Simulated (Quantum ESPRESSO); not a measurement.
Input and output of a self-consistent single point for TiB2 (P6mm, 3 atoms in the cell) (Quantum ESPRESSO).

Method: PBE, PseudoDojo stringent norm-conserving (PBE) pseudopotentials (plane waves; Quantum ESPRESSO).

```xyz
3
Lattice="3.0149 0.0000 0.0000 -1.5074 2.6109 0.0000 0.0000 0.0000 3.2138" Properties=species:S:1:pos:R:3 pbc="T T T"
Ti     0.0000     0.0000     0.0500
B      0.0000     1.7406     1.6069
B      1.5074     0.8703     1.6069
```

Reference input (self-consistent single point, DFT, PBE, plane waves, PseudoDojo stringent norm-conserving (PBE) pseudopotentials): ecutwfc = 85 Ry; occupations = smearing; smearing = fermi-dirac; degauss = 0.0073499 Ry; potentials = {Ti: Ti.upf, B: B.upf}; K_POINTS = automatic 9 9 7 0 0 0; conv_thr = 1e-11 Ry. This run's input differs from it in these lines:

```diff
@@ -17,3 +17,3 @@
   smearing = 'fermi-dirac',
-  degauss = 0.0073499,
+  degauss = 0.02205,
 /
@@ -30,3 +30,3 @@
 K_POINTS {automatic}
-9 9 7  0 0 0
+17 17 14  0 0 0
```

Output (repeated stretches shortened):

```
     Self-consistent Calculation

     iteration #  1     ecut=    85.00 Ry     beta= 0.70

     total energy              =    -130.48551100 Ry
     estimated scf accuracy    <       0.44499331 Ry

     iteration #  2     ecut=    85.00 Ry     beta= 0.70

     total energy              =    -130.38810392 Ry
     estimated scf accuracy    <       1.52508286 Ry

     iteration #  3     ecut=    85.00 Ry     beta= 0.70

     total energy              =    -130.71148100 Ry
     estimated scf accuracy    <       0.01906956 Ry

   [... 9 blocks of this kind left out ...]

     iteration # 13     ecut=    85.00 Ry     beta= 0.70

     total energy              =    -130.71286956 Ry
     estimated scf accuracy    <          7.8E-11 Ry

     iteration # 14     ecut=    85.00 Ry     beta= 0.70
     End of self-consistent calculation

     Number of k-points >= 100: set verbosity='high' to print the bands.

     the Fermi energy is    15.3566 ev

!    total energy              =    -130.71286956 Ry
     estimated scf accuracy    <          1.4E-13 Ry
     smearing contrib. (-TS)   =      -0.01171588 Ry
     internal energy E=F+TS    =    -130.70115367 Ry

     convergence has been achieved in  14 iterations

     Forces acting on atoms (cartesian axes, Ry/au):

     atom    1 type  1   force =    -0.00000000   -0.00000000   -0.02899734
     atom    2 type  2   force =     0.00000000    0.00000000    0.01449867
     atom    3 type  2   force =     0.00000000    0.00000000    0.01449867

     Total force =     0.035514     Total SCF correction =     0.000000

          total   stress  (Ry/bohr**3)                   (kbar)     P=       48.58
   0.00036989   0.00000000   0.00000000           54.41        0.00        0.00
   0.00000000   0.00036989   0.00000000            0.00       54.41        0.00
   0.00000000   0.00000000   0.00025098            0.00        0.00       36.92

   JOB DONE.
```

The run converged in 14 iterations. Against the reference run the free energy goes down by 20.8 meV/atom, the pressure goes from 4.20 to 4.86 GPa and the largest force moves little (0.755 to 0.746 eV/Å).

The starting cell has typed, rounded lattice constants, without a prior relaxation at this level. Its lattice was rescaled by up to half a per cent. One atom was moved a little off its site on purpose. Spin polarisation is off. With a pressure of about 5 GPa the cell is away from its equilibrium volume at this level.

Cost on one core of a shared machine: roughly 3 min.
